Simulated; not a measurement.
The reference is C in the diamond structure (space group Fd-3m, No. 227; a = 3.560 Å). Axes: x, y, z lie along the cube axes.

The change: a pure shear with ε_xy = ε_yx = 0.0096, atoms relaxed at fixed cell.

Levels (PAW): r2SCAN (500 eV, without spin-orbit coupling); HSE06+SOC (420 eV, noncollinear with spin-orbit coupling).

The geometry is relaxed with r2SCAN.

| Quantity | Value |
|---|---|
| r2SCAN band gap | 4.30 eV |
| r2SCAN valence-band top at Γ | 0.00, -0.03, -0.04 eV |

What does HSE06+SOC give at this geometry for the band gap and valence-band top at Γ?

The band gap increases by 0.94 eV (4.30 eV → 5.24 eV); the valence-band top at Γ (three highest Kramers pairs, from the VBM) goes from 0.00, -0.03, -0.04 eV to 0.00, -0.02, -0.03 eV.

Single points use the geometry relaxed with r2SCAN. The hybrid gap comes from the SCF mesh plus the semilocal run's edge points and a few special points and is an upper bound. The spin-orbit shifts are approximate. The cells carry an imposed strain or load. Whether these cells are dynamically stable was not tested.
